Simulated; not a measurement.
## CdSe, response to strain

Take CdSe in the zinc blende structure (space group F-43m, No. 216; a = 6.007 Å) as the base. Axes: x, y, z lie along the cube axes.

Strains are applied to the cell and any free atomic positions relax.

All numbers come from DFT with LDA, PAW potentials and a 420 eV plane-wave cutoff, no SOC.

Candidates:
(a) uniaxial strain ε_zz = −0.50 %
(b) uniaxial strain ε_zz = −1.50 %
(c) uniaxial strain ε_zz = −2.50 %
(d) uniaxial strain ε_zz = −2.00 %
(e) uniaxial strain ε_zz = +3.00 %

Notes on the quantities. energy relative to the base: free energy F.

Order them by energy relative to the base, highest first.

(e) uniaxial strain ε_zz = +3.00 % (+5.2 meV/atom), (c) uniaxial strain ε_zz = −2.50 % (+3.8 meV/atom), (d) uniaxial strain ε_zz = −2.00 % (+2.4 meV/atom), (b) uniaxial strain ε_zz = −1.50 % (+1.4 meV/atom), (a) uniaxial strain ε_zz = −0.50 % (+0.2 meV/atom)

Whether these cells are dynamically stable was not tested.
